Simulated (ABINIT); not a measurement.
**Short convergence ladders for KCl (I4mm, 2 atoms in the cell)**

```xyz
2
Lattice="0.0000 3.1356 3.1356 3.1356 0.0000 3.1356 3.1356 3.1356 0.0000" Properties=species:S:1:pos:R:3 pbc="T T T"
K      0.0000     0.0000     0.0500
Cl     3.1356     3.1356     3.1356
```

Base method: PBE, norm-conserving pseudopotentials (PseudoDojo nc-sr-05 PBE standard) (plane waves; ABINIT 10.0.3).

Base settings: pseudos = [K.upf, Cl.upf]; ecut = 37 Ha; ixc = 11; occopt = 3; tsmear = 0.02 eV; ngkpt = 3 3 3; nshiftk = 1; shiftk = 0 0 0; potentials = PseudoDojo nc-sr-05 PBE standard; nband = 13.

The count of work is k-points × plane waves × bands × iterations; it is no time. 

**Shifted k-point meshes**

In this ladder: shiftk = 0.5 0.5 0.5.

Shifted meshes do not hold Γ, so a gap read on them misses any band edge there.

Only quantities that move along the ladder and can be compared are tabulated.

```csv
ngkpt,free energy less the last step's (meV/atom),pressure (GPa),gap on the mesh (eV),count of work / last
2 2 2,-4.23,0.88,6.667,0.0050
3 3 3,-0.10,0.97,5.954,0.015
4 4 4,0.00,0.97,5.656,0.033
6 6 6,0.00,0.97,5.424,0.11
8 8 8,0.00,0.97,5.339,0.24
9 9 9,0.00,0.97,5.316,0.35
11 11 11,0.00,0.97,5.286,0.62
13 13 13,0.00,0.97,5.269,1.0
```

Coarsest ngkpt that holds the pressure within 0.05 GPa of the last step, with all finer ones: 3 3 3, at 0.015 of the last step's count of work; the step before is off by 0.09 GPa.

Coarsest ngkpt that holds the free energy within 1 meV/atom of the last step, with all finer ones: 3 3 3, at 0.015 of the last step's count of work; the step before is off by 4.2 meV/atom.

**The setting tolerance**

The mesh stays at the base's, so the ladder's end is converged at best in this setting alone.

Only quantities that move along the ladder and can be compared are tabulated.

```csv
toldfe,largest difference of a force vector from the last step's (eV/Å)
0.0001 Ha,0.008
1e-05 Ha,0.004
1e-06 Ha,0.001
1e-07 Ha,0.001
1e-08 Ha,0.000
1e-09 Ha,0.000
1e-10 Ha,0.000
```

Coarsest toldfe that holds the forces within 0.005 eV/Å of the last step, with all finer ones: 1e-05 Ha; the step before is off by 0.008 eV/Å.

On the base run: the starting cell has typed, rounded lattice constants, without a prior relaxation at this level. Its lattice was rescaled by up to half a per cent. One atom was moved a little off its site on purpose.

Left out of this page: 5 runs of the series outside the window shown, repeating another row's setting, or not comparable.
